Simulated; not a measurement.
Point defect Mg interstitial in zinc-blende BN

All values below come from PBE, PAW (plane waves to 420 eV). Cell: 64 sites, 2×2×2; final energies on a 2×2×2 shifted mesh. Site at the start: void with 4N nearest. Charged cells carry a point-charge image correction with potential alignment at far atoms. Dielectric constants: PBE linear response of the host. Host gap at this level: 4.46 eV. These values are not converged in cell size to better than tenths of an eV. Levels are measured in PBE's own, too narrow, gap. Spin–orbit coupling is left out. Each state is the lowest found from its start.

Formation energies E_f are given with the Fermi level at the valence-band maximum. Chemical conditions: B-rich (Δμ(Mg) = -0.70 eV, bounded by MgB4 (Pnma); only phases computed here count, gases as isolated molecules at 0 K). Reference phases: Mg: hcp Mg.

The name describes the start; the neighbours show where the added atom ended.

```json
[
 {"charge": "+2", "moment (μB)": "not spin-polarised", "largest move off a lattice site (Å)": "0.20", "neighbours of the added atom at the end (Å)": "N 1.72, N 1.72, N 1.72, N 1.72", "image correction with alignment (eV)": "2.28", "E_f, B-rich (eV)": "10.25"},
 {"charge": "+1", "moment (μB)": "1.0", "largest move off a lattice site (Å)": "0.60", "neighbours of the added atom at the end (Å)": "N 1.69, N 1.72, N 1.81, N 1.81", "image correction with alignment (eV)": "0.80", "E_f, B-rich (eV)": "13.29"},
 {"charge": "0", "moment (μB)": "not spin-polarised", "largest move off a lattice site (Å)": "0.78", "neighbours of the added atom at the end (Å)": "N 1.68, N 1.70, N 1.87, N 1.88", "image correction with alignment (eV)": "0.00", "E_f, B-rich (eV)": "16.70"}
]
```

Transition levels above the valence-band maximum: ε(+2/+1) = 3.04 eV; ε(+1/0) = 3.41 eV. On the lower envelope of the bound states, inside the gap: (+2/+1) at 3.04 eV; (+1/0) at 3.41 eV.
